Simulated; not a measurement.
A (0001) superlattice of 8 layers of ZnS and 12 of CdS (both in the wurtzite type), in-plane lattice that of CdS; the cell holds Zn8S20Cd12 (ZnS held in this type, which need not be the stable form). The layers are 24.0 Å (ZnS) and 41.0 Å (CdS) thick, and the averaged potential energy of an electron has a slope of -1.4 MV/cm × e in ZnS.

The numbers are results of PBE (plane waves to 420 eV, PAW), not measurements. No spin–orbit coupling. Its k-point mesh 9×9×1, Fermi–Dirac width 0.01 eV.

### Question
What slope does periodicity ask of CdS, and what drop builds up across ZnS?

### Answer
The potential must return over a period, so the slope in CdS is −(-1.4) × 24.0 / 41.0 = +0.8 MV/cm × e if the steps at the two interfaces cancel; the supercell shows +0.9. The drop across ZnS is 0.34 eV.
